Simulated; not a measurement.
A set of cells, compared by their Bader charge of Na.

Cell A: NaC16 (C2/m), 17 atoms in the cell; this is a structure built by hand that this text hasn't matched to a measured one, k-point mesh 8×8×5 on the run's own vectors.
```
NaC16
1.0
   -4.28795     2.47580     0.00517
   -4.28795    -2.47580     0.00517
   -1.43862     0.00000     7.91994
C Na
16 1
Cartesian
 -0.00127   0.00000  -0.05024
 -1.42799   0.00000  -0.04244
 -8.56946   0.00000   4.51543
 -1.42034   0.00000   4.50024
 -2.14153  -1.23577  -0.04758
 -3.57315  -1.23577  -0.04597
 -6.42182   1.24001   4.51273
 -3.56550  -1.23575   4.50929
 -2.14153   1.23577  -0.04758
 -3.57315   1.23577  -0.04597
 -6.42182  -1.24001   4.51273
 -3.56550   1.23575   4.50929
 -4.28677   0.00000  -0.03861
 -5.71352   0.00000  -0.04332
 -4.27912   0.00000   4.50410
 -5.70580   0.00000   4.51177
 -7.14278   0.00000   2.23600
```

Cell B: NaC8 (P6/mmm), 9 atoms in the cell; this is a structure built by hand that this text hasn't matched to a measured one, k-point mesh 8×8×8 on the run's own vectors.
```xyz
9
Lattice="-4.4817 0.0000 0.0000 0.0000 2.4883 4.3099 0.0000 2.4883 -4.3099" Properties=species:S:1:pos:R:3 pbc="T T T"
C      0.0000     0.0000    -0.0086
C      0.0000     2.4883    -2.8878
C      0.0000     1.2390     2.1375
C      0.0000     3.7274    -0.7299
C      0.0000     3.7376     2.1375
C      0.0000     1.2493    -0.7299
C      0.0000     2.4883    -0.0145
C      0.0000     2.4883     1.4162
Na    -2.2408     2.4883     2.8588
```

Computed with an electronic-structure code (plane waves, PAW), the program's default PAW set, cutoff 420 eV, 500 eV for r2SCAN. The structures are at rest with PBE+D3(BJ); other levels are single points on them. HSE06 runs on coarser k-point meshes. Some cells are metallic or hold partly filled levels, where a hybrid on a coarse mesh is less sure. Neutral cells; Fermi-Dirac smearing of at most 0.05 eV in the solids, energies taken to zero width. The lattices are those relaxed with PBE+D3(BJ), so at other levels the solids can be strained, which adds to the spread. Larger cells are relaxed on a coarser mesh till forces fall under 0.03 eV/Å, which some starts already meet. No structure search was made; lower ones may exist. A dispersion term ran beside these levels; it doesn't touch the electrons. Electrons of density maxima off the nuclei are shared among the atoms. Mean over the atoms, with the range where they differ; positive means electrons lost.

What does r2SCAN give for the Bader charge of Na of each cell (e)?


| cell | r2SCAN |
|---|---|
| A | 0.89 |
| B | 0.89 |

With r2SCAN the two cells agree to within about 0.01 e.

And at the other levels?


| cell | PBE | HSE06 |
|---|---|---|
| A | 0.87 | 0.88 |
| B | 0.87 | 0.88 |

With PBE, and likewise with HSE06, the two cells agree to within about 0.01 e.

The program is an electronic-structure code.
